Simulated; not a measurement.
## Response to strain in ZnO

The parent structure is ZnO in the wurtzite structure (space group P6_3mc, No. 186; a = 3.2799 Å, c = 5.2941 Å). Axes: x lies along a and z along c of the hexagonal cell.

Strains are applied to the cell and any free atomic positions relax; under biaxial strain the out-of-plane vector relaxes too; under stress the whole cell relaxes.

Computed with PBE, without spin-orbit coupling, earlier PAW set.

Notes on the quantities. electron mass: principal values.

```csv
change,band gap,volume per atom,width of the top valence band,electron mass
base,0.74 eV,12.33 Å³,1.71 eV,0.14 mₑ (at Γ)
"biaxial strain +0.51 %, plane normal [001], relaxed out of plane",0.74 eV,[?],1.67 eV,0.14 mₑ (at Γ)
"biaxial strain +2.06 %, plane normal [001], relaxed out of plane",0.75 eV,12.59 Å³,1.66 eV,"0.13, 0.13, 0.14 mₑ (at Γ)"
"biaxial strain +2.49 %, plane normal [001], relaxed out of plane",0.75 eV,12.64 Å³,1.65 eV,"0.13, 0.13, 0.14 mₑ (at Γ)"
isotropic strain −5.03 %,0.95 eV,10.56 Å³,2.07 eV,0.17 mₑ (at Γ)
isotropic strain −4.77 %,[?],10.65 Å³,2.05 eV,0.17 mₑ (at Γ)
isotropic strain −0.75 %,0.77 eV,12.06 Å³,1.76 eV,0.14 mₑ (at Γ)
isotropic strain +0.15 %,0.73 eV,12.39 Å³,1.70 eV,0.13 mₑ (at Γ)
uniaxial strain ε_xx = +4.45 %,0.65 eV,12.88 Å³,–,"0.12, 0.13, 0.13 mₑ (at Γ)"
"uniaxial stress, 5 GPa tension along x",0.68 eV,12.46 Å³,–,"0.13, 0.14, 0.14 mₑ (at Γ)"
```

Problem. Complete the table.

Solution. 
- biaxial strain +0.51 %, plane normal [001], relaxed out of plane, volume per atom: 12.40 Å³
- isotropic strain −4.77 %, band gap: 0.94 eV

Effective masses come from finite differences of ±0.01 Å⁻¹. Beyond what the load breaks, stability against distortions was not tested.
